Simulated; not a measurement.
Base system: Fe$_{2}$As (space group P4/nmm, No. 129; ferromagnetic).

Fe2As is modelled in the tetragonal space group P4/nmm, origin choice 1 (No. 129), Pearson symbol tP6. Conventional cell: a = b = 3.5701 Å, c = 5.7653 Å, α = β = γ = 90.00°. Fe1 on 2c sees 1 As at 2.354 Å and 4 As at 2.544 Å and 4 Fe at 2.580 Å. Fe2 on 2a has 4 As at 2.363 Å and 8 Fe at 2.524–2.580 Å. As on 2c sees 5 Fe at 2.354–2.363 Å and 4 Fe at 2.544 Å. (Neighbours: up to the widest gap in distance over summed covalent radii, below 1.35, at either atom; cation-cation and far metal-metal contacts left out.)

Level of theory: PBEsol, spin-orbit coupling left out.

One change was made to it. Results:

The lattice parameter a falls by 0.023 Å to 3.547 Å; the largest site moment drops by 0.10 μB, from 2.15 μB to 2.05 μB; the c/a ratio rises by 0.014 (1.615 → 1.629).

Which change produced these results?
A. pressure 7.5 GPa
B. pressure 0.3 GPa
C. pressure 1.5 GPa

C, pressure 1.5 GPa. For comparison, the lattice parameter a in the other runs: pressure 0.3 GPa gives 3.565 Å; pressure 7.5 GPa gives 3.476 Å.

The magnetic state is the one reached from the starting moments; the real material's order can differ, and small cells can't hold many antiferromagnetic ones. Load acts through the strain it causes; cell and atoms are relaxed under it. Stability against distortions was not tested. Competing high-pressure phases were not computed.
